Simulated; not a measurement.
**CrAgSe2: biaxial strain +0.96 %, plane normal [001], relaxed out of plane**

Take CrAgSe2 (space group R3m, No. 160; ferromagnetic) as the base.

```
CrAgSe2
1.0
    1.84057     1.06265     6.89271
   -1.84057     1.06265     6.89271
    0.00000    -2.12531     6.89271
Cr Ag Se
1 1 2
Direct
  0.99961   0.99961   0.99961
  0.84995   0.84995   0.84995
  0.72895   0.72895   0.72895
  0.26570   0.26570   0.26570
```

Cartesian axes are those of the cell as printed.

Now apply this change: biaxial strain +0.96 %, plane normal [001], relaxed out of plane (Cartesian); in-plane vectors clamped, the third vector and the atoms free.

Calculations: PBEsol (PAW; 420 eV plane waves; no SOC). Settings: 10×10×10 k-points, 0.05 eV Fermi–Dirac smearing.

| quantity | base | changed | shift |
|---|---|---|---|
| shortest interatomic distance | 2.489 Å | 2.498 Å | +0.009 Å |
| energy relative to the base (free energy F) | 0 meV/atom | +1.1 meV/atom | +1.1 meV/atom |
| pressure (mean of the normal stresses, compression positive) | 0.00 GPa | -0.58 GPa | -0.58 GPa |
| band gap | 0.31 eV | 0.33 eV | +0.026 eV |
| gap character | indirect, L–Γ (77 % along) → k = (0.200, 0.200, -1/2) in the run's primitive reciprocal basis | indirect, k = (0, 0.100, 0) in the run's primitive reciprocal basis → k = (0, 0.300, 0.200) in the run's primitive reciprocal basis | none in kind: the two cells have different primitive vectors, and the valence maximum stays on the L–Γ line and the conduction minimum at the same point |
| smallest direct gap | 0.65 eV | 0.62 eV | -0.024 eV |
| width of the top valence band | 1.85 eV | 1.77 eV | -0.08 eV |
| magnetic state | ferromagnetic | ferromagnetic | – |
| largest site moment | 2.76 μB | 2.78 μB | +0.02 μB |
| out-of-plane strain | – | -0.81 % | – |
| ratio −ε⊥/ε∥ | – | 0.84 | – |

Final structure (turned so that z lies along the plane normal):

```yaml
crystal:
  lattice:
    - [3.71648, 0.00000, 0.00000]
    - [1.85824, 3.21857, 0.00000]
    - [1.85824, -1.07286, 6.83706]
  atoms:
    - { symbol: Cr, position: [0.00101, 0.99950, 0.99849] }
    - { symbol: Ag, position: [0.29896, 0.85052, 0.55156] }
    - { symbol: Se, position: [0.54297, 0.72851, 0.18554] }
    - { symbol: Se, position: [0.46865, 0.26568, 0.79703] }
```

Cost of the whole job for the changed cell (relaxation, final SCF and bands): very roughly 9 core-minutes.

Other magnetic orders, which the real material may have, were not ruled out. No phonon test of stability was made.
